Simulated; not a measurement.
Short convergence ladders for black phosphorus (P, 4 atoms in the cell; Cm with one atom moved off its site)

```xyz
4
Lattice="1.6467 -5.2138 0.0000 1.6467 5.2138 0.0000 0.0000 0.0000 4.3581" Properties=species:S:1:pos:R:3 pbc="T T T"
P      1.6467     4.1533     4.0568
P      1.6467     1.0605     1.8278
P      1.6467    -1.0605     2.5303
P      1.6467    -4.1533     0.3513
```

Base method: PBE (plane waves, PAW).

Base settings: basis.ecutwfc = 420 eV; kpoints.mp_grid.grid = 8 8 6; hamiltonian.xc = pbe; hamiltonian.pseudopotentials = {kind: paw} (the program's default PAW files); scf.occupations.method = fermi_dirac; scf.occupations.width = 0.05 eV.

The count of work is k-points × plane waves × bands × iterations; it is no time. Core times come from one kind of shared machine, to one figure; runs under 30 s give none.

**The width of Fermi-Dirac smearing**

In this ladder: kpoints.mp_grid.grid = 13 13 10.

Narrow widths need finer meshes than wide ones, so the last steps can hold mesh noise.

Only quantities that move along the ladder and can be compared are tabulated; pressure and forces are left out, as mesh noise rules them at narrow widths.

| scf.occupations.width | free energy less the last step's (meV/atom) | energy extrapolated to zero width less the last step's (meV/atom) |
|---|---|---|
| 1 eV | -501.34 | 158.20 |
| 0.5 eV | -69.55 | 36.37 |
| 0.3 eV | -14.02 | 8.10 |
| 0.2 eV | -3.92 | 1.97 |
| 0.1 eV | -0.49 | 0.10 |
| 0.05 eV | 0.00 | 0.00 |

Widest scf.occupations.width that holds the free energy within 5 meV/atom of the last step, with all finer ones: 0.2 eV; the step before is off by 14 meV/atom.

Widest scf.occupations.width that holds the energy extrapolated to zero width within 1 meV/atom of the last step, with all finer ones: 0.1 eV; the step before is off by 2.0 meV/atom.

**The width of Methfessel-Paxton smearing**

In this ladder: kpoints.mp_grid.grid = 13 13 10; scf.occupations.method = methfessel_paxton.

Narrow widths need finer meshes than wide ones, so the last steps can hold mesh noise.

Only quantities that move along the ladder and can be compared are tabulated; pressure and forces are left out, as mesh noise rules them at narrow widths.

| scf.occupations.width | free energy less the last step's (meV/atom) |
|---|---|
| 0.5 eV | 1.88 |
| 0.3 eV | 0.22 |
| 0.2 eV | -0.02 |
| 0.1 eV | -0.02 |
| 0.05 eV | 0.00 |

Widest scf.occupations.width that holds the free energy within 0.5 meV/atom of the last step, with all finer ones: 0.3 eV; the step before is off by 1.9 meV/atom.

**The mesh under tetrahedron occupations**

In this ladder: scf.occupations.method = tetrahedron; scf.occupations.width = default.

Only quantities that move along the ladder and can be compared are tabulated.

| kpoints.mp_grid.grid | free energy less the last step's (meV/atom) | pressure (GPa) | largest difference of a force vector from the last step's (eV/Å) | count of work / last | core time / last (rough) |
|---|---|---|---|---|---|
| 5 5 3 | 15.31 | 3.17 | 0.089 | 0.011 | – |
| 6 6 4 | 3.20 | 3.10 | 0.015 | 0.020 | – |
| 7 7 5 | 1.99 | 3.02 | 0.006 | 0.027 | – |
| 8 8 6 | 0.79 | 3.04 | 0.012 | 0.049 | – |
| 10 10 8 | 0.25 | 3.04 | 0.012 | 0.084 | – |
| 13 13 9 | 0.06 | 3.02 | 0.001 | 0.15 | – |
| 16 16 11 | 0.00 | 3.01 | 0.000 | 0.28 | 0.3 |
| 20 20 14 | 0.00 | 3.01 | 0.001 | 0.55 | 0.6 |
| 24 24 18 | 0.00 | 3.01 | 0.000 | 1.0 | 1 |

Coarsest kpoints.mp_grid.grid that holds the forces within 0.005 eV/Å of the last step, with all finer ones: 13 13 9, at 0.15 of the last step's count of work; the step before is off by 0.012 eV/Å.

Coarsest kpoints.mp_grid.grid that holds the pressure within 0.05 GPa of the last step, with all finer ones: 7 7 5, at 0.027 of the last step's count of work; the step before is off by 0.09 GPa.

Coarsest kpoints.mp_grid.grid that holds the free energy within 5 meV/atom of the last step, with all finer ones: 6 6 4, at 0.020 of the last step's count of work; the step before is off by 15 meV/atom.

On the base run: the starting cell has typed, rounded lattice constants, without a prior relaxation at this level. Its lattice was rescaled by up to half a per cent. One atom was moved a little off its site on purpose. The program's pressure includes its estimate of the finite-basis (Pulay) stress.

Left out of this page: 4 runs of the series outside the window shown, repeating another row's setting, or not comparable; 1 run of the series unsound by tests on forces, stress, charge or solver warnings.

Keys are those of the program.
